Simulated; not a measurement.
Results of r²SCAN+rVV10 (plane waves, PAW) for ZrH₂ (I4/mmm, No. 139).

Run with plane-wave cutoff 560 eV, 22×22×22 k mesh, Fermi–Dirac smearing 0.05 eV, scalar-relativistic PAW data made under PBE.

Computed at the level's own relaxed cell.

Question: Estimate the lattice parameter a and lattice parameter c that the calculation returns.

Answer: 
lattice parameter a: 3.516 Å
lattice parameter c: 4.416 Å

The run finds no gap.

Note: the relaxation could not lower the start's symmetry, so the cell can be a saddle point above a distorted one.

Computed values are for the static lattice.
